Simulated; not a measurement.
Base system: TaN (space group Pm-3m, No. 221; a = 4.213 Å; NbO type, with three Ta and three N per cell; a hypothetical phase, not in the database extracts checked).

Levels (PAW): PBEsol (420 eV, no spin-orbit coupling); PBEsol+SOC (420 eV, spin-orbit coupling included).

The geometry is relaxed with PBEsol.

* **PBEsol pressure**: 0.0 GPa

Question: Predict the pressure from PBEsol+SOC.

Answer: The pressure goes from zero to -0.4 GPa.

Single points use the geometry relaxed with PBEsol. Differences between runs with and without spin-orbit coupling are approximate. No phonon test of stability was made. The runs without spin-orbit coupling are not spin-polarised.
